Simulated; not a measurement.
Consider the formation energy of HfO2 (P4₂/nmc) from the elements. Reaction: Hf (hcp) + O2 (gas) → HfO2 (P4₂/nmc). A negative value means that the right-hand side lies lower. The value is per atom of the solid.

HfO2 (P4₂/nmc), 6 atoms in the cell, k-point mesh 10×10×8 on the run's own vectors.
```
HfO2
1.0
    3.60478     0.00000     0.00000
    0.00000     3.60478     0.00000
    0.00000     0.00000     5.26483
Hf O
2 4
Direct
  0.50000   0.50000   0.50000
  0.00000   0.00000   0.00000
  0.00000   0.50000   0.69325
  0.00000   0.50000   0.19325
  0.50000   0.00000   0.80675
  0.50000   0.00000   0.30675
```

Hf (hcp, P6₃/mmc), 2 atoms in the cell, k-point mesh 24×24×12 on the run's own vectors. Conventional cell: a = b = 3.204 Å, c = 5.072 Å, α = β = 90.00°, γ = 120.00°.

An isolated O2 molecule (triplet) in a box of 11 × 11 × 13 Å.

All numbers come from an electronic-structure code, plane waves with PAW, its PAW set soft_1, cutoff 420 eV. The structures are at rest with PBE; other levels are single points on them. HSE06 runs on coarser k-point meshes, mended by the PBE difference between the two meshes. Some cells are metallic or hold partly filled levels, where a hybrid on a coarse mesh is less sure. Neutral cells; Fermi-Dirac smearing of at most 0.10 eV in the solids, energies taken to zero width. The lattices are those relaxed with PBE, so at other levels the solids can be strained, which adds to the spread. A dispersion term (D3(BJ), or D4 for r2SCAN) was computed beside these levels and is taken off wherever the name lacks it. Space groups of crystals are read within 0.01 Å. Nuclei at rest; no vibrational terms. Cells are local rest points, mostly with their start's symmetry. Spin-orbit coupling is left out.

Problem. What value does PBE give?

Solution. -3.40 eV/atom, for Hf (hcp) + O2 (gas) → HfO2 (P4₂/nmc).

Problem. What do the other levels give, and how wide is the spread?

Solution. 
```csv
Level,value (eV/atom),less PBE
HSE06,-3.59,-0.19
```

The levels shown span 0.19 eV/atom, from HSE06 (-3.59) to PBE (-3.40).
